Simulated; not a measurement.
Consider the energy change on adding 3 H to slab B from H2 (gas). Reaction: cell B + 3/2 H2 (gas) → cell A. The sign is products less reactants.

Cell A: a slab of composition C16H8Si16 built on SiC (3C, zinc blende, F-43m) (111), but with the stacking reversed halfway up (a twin, which gives the four bilayers the order of 4H-SiC), so that only 20 atoms lie on the 3C crystal's sites, 40 atoms, hexagonal cell of 6.19 Å (33.2 Å²), symmetry P3m1 within 0.02 Å, 10.8 Å thick under 16 Å of vacuum, in-plane vectors held at the crystal's; planes from bottom to top: H4 | C4 | Si4 | C4 | Si4 | C4 | Si4 | C4 | Si4 | H4, its two faces unlike (dipole correction applied); foreign atoms: four times H bound to 1 C at 1.11 Å; four times H bound to 1 Si at 1.50 Å; against B it holds 3 H more, on a cell with four atoms a plane; spin state with PBE: run without spin, k-point mesh 4×4×1.
```yaml
crystal:
  lattice:
    - [6.19386, 0.00000, 0.00000]
    - [3.09693, 5.36404, 0.00000]
    - [0.00000, 0.00000, 26.76519]
  atoms:
    - { symbol: C, position: [0.00000, 0.00000, 0.34126] }
    - { symbol: Si, position: [0.16667, 0.16667, 0.36350] }
    - { symbol: C, position: [0.00000, 0.50000, 0.34126] }
    - { symbol: Si, position: [0.16667, 0.66667, 0.36350] }
    - { symbol: C, position: [0.50000, 0.00000, 0.34126] }
    - { symbol: Si, position: [0.66667, 0.16667, 0.36350] }
    - { symbol: C, position: [0.50000, 0.50000, 0.34126] }
    - { symbol: Si, position: [0.66667, 0.66667, 0.36350] }
    - { symbol: C, position: [0.16667, 0.16667, 0.43429] }
    - { symbol: Si, position: [0.33333, 0.33333, 0.45811] }
    - { symbol: C, position: [0.16667, 0.66667, 0.43429] }
    - { symbol: Si, position: [0.33333, 0.83333, 0.45811] }
    - { symbol: C, position: [0.66667, 0.16667, 0.43429] }
    - { symbol: Si, position: [0.83333, 0.33333, 0.45811] }
    - { symbol: C, position: [0.66667, 0.66667, 0.43429] }
    - { symbol: Si, position: [0.83333, 0.83333, 0.45811] }
    - { symbol: C, position: [0.33333, 0.33333, 0.52914] }
    - { symbol: Si, position: [0.16667, 0.16667, 0.55268] }
    - { symbol: C, position: [0.33333, 0.83333, 0.52914] }
    - { symbol: Si, position: [0.16667, 0.66667, 0.55268] }
    - { symbol: C, position: [0.83333, 0.33333, 0.52914] }
    - { symbol: Si, position: [0.66667, 0.16667, 0.55268] }
    - { symbol: C, position: [0.83333, 0.83333, 0.52914] }
    - { symbol: Si, position: [0.66667, 0.66667, 0.55268] }
    - { symbol: C, position: [0.16667, 0.16667, 0.62353] }
    - { symbol: Si, position: [0.00000, 0.00000, 0.64666] }
    - { symbol: C, position: [0.16667, 0.66667, 0.62353] }
    - { symbol: Si, position: [0.00000, 0.50000, 0.64666] }
    - { symbol: C, position: [0.66667, 0.16667, 0.62353] }
    - { symbol: Si, position: [0.50000, 0.00000, 0.64666] }
    - { symbol: C, position: [0.66667, 0.66667, 0.62353] }
    - { symbol: Si, position: [0.50000, 0.50000, 0.64666] }
    - { symbol: H, position: [0.00000, 0.00000, 0.29993] }
    - { symbol: H, position: [0.00000, 0.50000, 0.29993] }
    - { symbol: H, position: [0.50000, 0.00000, 0.29993] }
    - { symbol: H, position: [0.50000, 0.50000, 0.29993] }
    - { symbol: H, position: [0.00000, 0.00000, 0.70271] }
    - { symbol: H, position: [0.00000, 0.50000, 0.70271] }
    - { symbol: H, position: [0.50000, 0.00000, 0.70271] }
    - { symbol: H, position: [0.50000, 0.50000, 0.70271] }
```

Cell B: a slab of composition C16H5Si16 built on SiC (3C, zinc blende, F-43m) (111), with the same reversed stacking as A and 20 atoms on the 3C crystal's sites, 37 atoms, hexagonal cell of 6.19 Å (33.2 Å²), symmetry P3m1 within 0.02 Å, 10.8 Å thick under 16 Å of vacuum, in-plane vectors held at the crystal's; planes from bottom to top: H4 | C4 | Si4 | C4 | Si4 | C4 | Si4 | C4 | Si4 | H, its two faces unlike (dipole correction applied); foreign atoms: four times H bound to 1 C at 1.11 Å; H bound to 1 Si at 1.50 Å; spin state with PBE: parallel moments, net moment 3.0 μB a cell, k-point mesh 4×4×1.
```xyz
37
Lattice="6.1939 0.0000 0.0000 3.0969 5.3640 0.0000 0.0000 0.0000 26.7652" Properties=species:S:1:pos:R:3 pbc="T T T"
C      0.0000     0.0000     9.1373
Si     1.5489     0.8943     9.7313
C      1.5486     2.6819     9.1348
Si     3.0969     3.5755     9.7313
C      3.0969     0.0002     9.1348
Si     4.6449     0.8943     9.7313
C      4.6452     2.6819     9.1348
Si     6.1939     3.5760     9.7296
C      1.5492     0.8945    11.6262
Si     3.0969     1.7880    12.2671
C      3.0969     3.5751    11.6262
Si     4.6453     4.4701    12.2622
C      4.6446     0.8945    11.6262
Si     6.1939     1.7879    12.2622
C      6.1939     3.5760    11.6241
Si     7.7424     4.4701    12.2622
C      3.0969     1.7880    14.1721
Si     1.5479     0.8937    14.7959
C      4.6451     4.4702    14.1626
Si     3.0969     3.5767    14.7959
C      6.1939     1.7876    14.1626
Si     4.6459     0.8937    14.7959
C      7.7426     4.4702    14.1626
Si     6.1939     3.5760    14.7877
C      1.5405     0.8894    16.6979
Si     0.0000     0.0000    17.3405
C      3.0969     3.5852    16.6979
Si     1.5498     2.6812    17.3037
C      4.6534     0.8894    16.6979
Si     3.0969     0.0016    17.3037
C      6.1939     3.5760    16.6913
Si     4.6441     2.6812    17.3037
H      0.0000     0.0000     8.0313
H      1.5496     2.6814     8.0288
H      3.0969     0.0013     8.0288
H      4.6443     2.6814     8.0288
H      0.0000     0.0000    18.8367
```

Reference: an isolated H2 molecule (singlet) in a box of 11 × 11 × 13 Å.

Plane-wave PAW calculations with the program, its default PAW set, cutoff 420 eV, 500 eV for r2SCAN. The structures are at rest with PBE, within the held lattices; other levels are single points on them. HSE06 runs on coarser k-point meshes, mended by the PBE difference between the two meshes. Neutral cells; Fermi-Dirac smearing of at most 0.05 eV in the solids, energies taken to zero width. The lattices are those relaxed with PBE or held as stated, so at other levels the solids can be strained, which adds to the spread. Larger cells are relaxed from a start prepared with the learned potential CHGNet, on a coarser mesh till forces fall under 0.03 eV/Å, which some starts already meet. A dispersion term (D3(BJ), or D4 for r2SCAN) was computed beside these levels and is taken off wherever the name lacks it. Static lattices, no vibrational contributions. No structure search was made; lower ones may exist. No search over spin orders was made beyond those shown. No correction for cell size. Cell A has symmetry P3m1 within 0.02 Å and got no random move, so less symmetric positions, which may lie lower, weren't tried. Cell B has symmetry P3m1 within 0.02 Å and got no random move, so less symmetric positions, which may lie lower, weren't tried.

Question: Predict the value from HSE06.

Answer: -4.80 eV, for cell B + 3/2 H2 (gas) → cell A.

Question: How does the value move with the functional?

Answer: 
```tsv
Functional	value (eV)	less HSE06
PBE	-4.53	0.27
r2SCAN	-4.67	0.13
```

The levels shown span 0.27 eV, from HSE06 (-4.80) to PBE (-4.53).
